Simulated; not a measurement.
The parent structure is Fe2O3 in the corundum structure (space group R-3c, No. 167; a = 4.7723 Å, c = 13.3106 Å (hexagonal axes); ferromagnetic, in a low-spin state that real Fe2O3 does not take at these pressures).

Method: PBE, PAW, cutoff 420 eV, no SOC.

One change was made to it. Results:

The largest site moment is still 0.86 μB; the density goes up by 0.02 g/cm³ (6.06 g/cm³ → 6.08 g/cm³).

Problem. What was done to the base?
A. pressure 3 GPa
B. pressure 5 GPa
C. pressure 0.7 GPa

Solution. C, pressure 0.7 GPa. For comparison, the density in the other runs: pressure 5 GPa gives 6.17 g/cm³; pressure 3 GPa gives 6.13 g/cm³.

Load acts through the strain it causes; cell and atoms are relaxed under it. Whether these cells are dynamically stable was not tested. No other phases were tried under pressure. No Hubbard U is applied and the magnetic state is the run's own (Fe2O3 ferromagnetic); the iron is low-spin here. Antiferromagnetic orders, some of which fit in this same cell, were not tried and can change the gap and the density. In its common phase, real Fe2O3 is a high-spin antiferromagnetic insulator at low temperature, with much larger iron moments and a clearly lower density than here.
